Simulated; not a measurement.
The reference is PbF2 in the fluorite structure (space group Fm-3m, No. 225).

```
CELL_PARAMETERS angstrom
      0.00000     3.00037     3.00037
      3.00037     0.00000     3.00037
      3.00037     3.00037     0.00000
ATOMIC_POSITIONS crystal
  Pb 0.00000 0.00000 0.00000
  F  0.25000 0.25000 0.25000
  F  0.75000 0.75000 0.75000
```

Cartesian axes are those of the cell as printed.

All numbers come from PBE (PAW; 420 eV plane waves; no spin-orbit coupling).

Now apply this change: the cell is compressed by 2.00 % along z with no lateral relaxation, atoms relaxed at fixed cell.

Question: Predict the stress tensor and what it implies for the stiffness.

Answer: Stress of the strained cell less that of the base (GPa, compression positive):
```
   1.04    0.00    0.00
   0.00    1.04    0.00
   0.00    0.00    2.11
```

Then −Δσ_ii/ε with ε = -0.0200 gives secant stiffness values (nonlinear terms included at this strain): C33 ≈ 106 GPa, C13 ≈ 52 GPa and C23 ≈ 52 GPa.

Whether these cells are dynamically stable was not tested.
